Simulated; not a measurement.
Start of a relaxation of a one-dimensional Te body, 9 atoms a period:

```xyz
9
Lattice="17.5000 0.0000 0.0000 0.0000 17.0000 0.0000 0.0000 0.0000 5.9260" Properties=species:S:1:pos:R:3 pbc="T T T"
Te     7.3990     6.5700     0.0000
Te     5.6410     7.5850     1.9753
Te     5.6410     5.5550     3.9507
Te    11.8590     6.5700     0.0000
Te    10.1010     7.5850     1.9753
Te    10.1010     5.5550     3.9507
Te     9.6290    10.4300     0.0000
Te     7.8710    11.4450     1.9753
Te     7.8710     9.4150     3.9507
```

Method: PBE+D3(BJ) (plane waves to 420 eV, PAW). Mesh 1×1×6. No spin polarisation. Isolated but for its images some 11 Å away. A hypothetical model. Values not marked SOC lack spin–orbit coupling. Fermi–Dirac width 0.02 eV. Atoms and the period are free.

Task: What does it relax into, and how much energy is released?

Result: The free energy falls by 0.212 eV a period.

```xyz
9
Lattice="17.5000 0.0000 0.0000 0.0000 17.0000 0.0000 0.0000 0.0000 5.6751" Properties=species:S:1:pos:R:3 pbc="T T T"
Te     7.5187     6.5597     0.0170
Te     5.6620     7.6223     1.8899
Te     5.7036     5.6160     3.7677
Te    11.7741     6.5922    -0.0156
Te    10.0494     7.6919     1.9088
Te    10.0575     5.5528     3.7817
Te     9.6514    10.3950    -0.0015
Te     7.8933    11.3619     1.8764
Te     7.8032     9.3182     3.8009
```
